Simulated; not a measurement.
## AlN: carrier doping

The reference is AlN in the zinc blende structure (space group F-43m, No. 216; a = 4.378 Å).

Carriers are added at fixed cell with a uniform background; the Fermi–Dirac width is that of 300 K.

The values are results of PBEsol (PAW, without spin-orbit coupling), not measurements.

Notes on the quantities. Fermi level from band edge: Fermi level relative to the doped band's edge (positive inside the band; to 0.05 eV).

```tsv
change	Fermi level from band edge	gap between the host's bands
undoped	–	3.19 eV
electrons 7.0×10^20 cm⁻³	+0.35 eV	3.19 eV
electrons 2.0×10^21 cm⁻³	+0.65 eV	3.18 eV
electrons 5.0×10^21 cm⁻³	+1.10 eV	3.16 eV
electrons 2.0×10^22 cm⁻³	+2.25 eV	3.08 eV
holes 7.0×10^20 cm⁻³	0.00 eV	3.22 eV
holes 2.0×10^21 cm⁻³	+0.05 eV	3.27 eV
holes 5.0×10^21 cm⁻³	+0.15 eV	3.38 eV
holes 2.0×10^22 cm⁻³	+0.40 eV	3.97 eV
```

Carriers are added with a uniform compensating background; total energy and stress of such cells depend on the potential's zero and are not compared; many-body gap narrowing is missing at this level. Whether these cells are dynamically stable was not tested. This is not the structure that AlN has at room temperature and ambient pressure.
